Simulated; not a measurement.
Start from AlBiO₃ (space group R3c, No. 161; a cell from a computed database, its experimental status unchecked).

```
AlBiO3
1.0
    2.68147     1.54815     4.42060
   -2.68147     1.54815     4.42060
    0.00000    -3.09629     4.42060
Al Bi O
2 2 6
Cartesian
  0.00000   0.00000   3.69670
  0.00000   0.00000  10.32760
  0.00000   0.00000   0.08537
  0.00000   0.00000   6.71627
  1.26066  -2.08523   7.15397
  1.17554   2.13438   7.15397
 -2.43619  -0.04915   7.15397
 -0.24527   1.49900   4.94367
  1.42081  -0.53709   4.94367
 -1.17554  -0.96191   4.94367
```

Cartesian axes are those of the cell as printed.

All numbers come from PBEsol, PAW, 420 eV (no spin-orbit coupling).

Base values:

| Quantity | Value |
|---|---|
| Gap character | indirect, k = (1/4, -1/2, -1/2) in the run's primitive reciprocal basis → F |

Perturbation: biaxial strain −4.14 %, plane normal [001], relaxed out of plane (Cartesian); in-plane vectors clamped, the third vector and the atoms free.

### Question
Estimate the effect on the out-of-plane strain and gap character.

### Answer
The out-of-plane strain is +2.10 %; the gap stays indirect, with the conduction-band minimum still at F and the valence-band maximum still at a mesh point away from the labelled high-symmetry points.

With Bi present, leaving out spin-orbit coupling can change the band edges. Whether these cells are dynamically stable was not tested.
